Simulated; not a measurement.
Point defect Sn on the Al site (broken-bond start) in zinc-blende AlP

Level of theory: PBE, PAW (plane waves to 420 eV). The supercell holds 64 host sites (2×2×2 repeats of the unit cell), with a 2×2×2 shifted k-point sampling for the final energies. Sites at the start: the Al site; started 0.95 Å off site, one bond broken. Energies of charged states are corrected for periodic images (point charge plus alignment at distant sites). Dielectric constants: PBE linear response of the host. Host gap at this level: 1.63 eV. Finite-size and sampling errors can reach tenths of an eV here. The semilocal functional narrows the gap, so deep levels can fall outside it. Spin–orbit coupling is left out; Al and P are light, and Sn is the only heavy atom here. Each state is the lowest found from its start.

Formation energies E_f are given with the Fermi level at the valence-band maximum. Chemical conditions: P-rich (Δμ(Al) = -1.26 eV, Δμ(Sn) = -0.19 eV, bounded by SnP3 (R-3m); only phases computed here count, gases as isolated molecules at 0 K). Reference phases: Al: fcc Al, Sn: beta tin.

```csv
charge,moment (μB),largest move off a lattice site (Å),image correction with alignment (eV),"E_f, P-rich (eV)"
+1,not spin-polarised,0.14,0.32,-0.63
0*,0.9,0.17,–,–
−1*,not spin-polarised,0.88,–,–
```

* No level in the gap is given for these states. At charge 0 the electron occupies the conduction band, so the state is shallow or no state of the defect. At charge −1 the Sn atom stays off site with one Sn–P bond broken (3.04 Å, against 2.56 Å for the other three), as in a DX centre, but at this level of theory its transition level lies above the conduction-band edge.

No other site or start that was run ended lower by more than 0.1 eV.

Flagged in the runs: a strain field that reaches the edge of the cell.
